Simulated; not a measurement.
Start from Si in the diamond structure (space group Fd-3m, No. 227; a = 5.402 Å).

Computed with LDA, no SOC.

One change was made to it. Results:

```json
[
 {"quantity": "lattice parameter a", "base": "5.402 Å", "after": "5.112 Å"},
 {"quantity": "band gap", "base": "0.45 eV", "after": "0.11 eV"},
 {"quantity": "hole mass (degenerate bands, along [100])", "base": "0.17, 0.26, 0.26 mₑ (at Γ)", "after": "0.23 mₑ (at Γ)"},
 {"quantity": "smallest direct gap", "base": "2.53 eV", "after": "2.58 eV"}
]
```

### Question
Which change produced these results?
A. pressure 9 GPa
B. pressure 4.5 GPa
C. pressure −1 GPa
D. pressure 22.5 GPa
E. pressure −2 GPa

### Answer
D, pressure 22.5 GPa. For comparison, the band gap in the other runs: pressure −1 GPa gives 0.46 eV; pressure 4.5 GPa gives 0.37 eV; pressure −2 GPa gives 0.48 eV; pressure 9 GPa gives 0.30 eV.

Load acts through the strain it causes; cell and atoms are relaxed under it. Effective masses come from finite differences of ±0.01 Å⁻¹. Stability against distortions was not tested. Measured, Si leaves this structure (for the β-tin structure) near 12 GPa (room temperature; as listed in arXiv:1906.07825). The zero or small gap of Si under pressure 22.5 GPa and Si under pressure 9 GPa can change with the level of theory.
